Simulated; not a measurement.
Functionals compared on the (111) surface of TiAl3 in its 1x1 cell (cut with top plane Al + Ti, bottom plane 2 Al), outermost plane spacing 0.65 Å in the ideal cut, in the program (plane waves, PAW). The structure was relaxed with PBE; the other rows are single points on it. Cutoff 420 eV (500 eV for r2SCAN).

Slab: 36 atoms, Al27Ti9, 11.0 Å thick at the start; k 7x4x1, smearing 0.1 eV, dipole-corrected; all atoms relaxed; held to the part of the start's symmetry that mesh and held atoms allow; no spin, no spin-orbit, no U. These notes are the PBE run's.

```
functional  work function of the top face (eV)         rough cost of the single point
----------  ----------------------------------  -------------------------------------
PBE                                       4.12                                      –
LDA                                       4.32          around 5 core-minutes (rough)
PBEsol                                    4.18                 roughly 5 core-minutes
RPBE                                      4.03                 roughly 6 core-minutes
r2SCAN                                       ?  about 7 core-minutes (a rough figure)
```

Question: Some entries are withheld; supply them.

Answer: 
- r2SCAN, work function of the top face (eV): 4.19

The program is an electronic-structure code.
